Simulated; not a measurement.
Consider a (0001) superlattice of 5 layers of ZnO and 13 of CdO (both in the wurtzite type), in-plane lattice that of CdO; the cell holds Zn5O18Cd13 (CdO held in this type, which need not be the stable form).

The numbers are results of PBE (plane waves to 420 eV, PAW), not measurements. Spin–orbit coupling is left out; PBE gaps are too small against experiment. Its k-point mesh 12×12×1, Fermi–Dirac width 0.01 eV.

Predict its period and gap.


- period: 48.74 Å
- in-plane lattice vector: 3.670 Å
- strain of bulk ZnO held on this lattice, in plane and along the normal: +11.91 %, then -20.01 % (too much for plain elastic strain of wurtzite; in the relaxed superlattice, too, the Zn–O bilayers are strongly flattened, towards a graphite-like form)
- PBE gap of the superlattice over the mesh and listed points off it: under 0.05 eV, a closing to which PBE's too small gaps and the internal fields of polar (0001) layers can both add
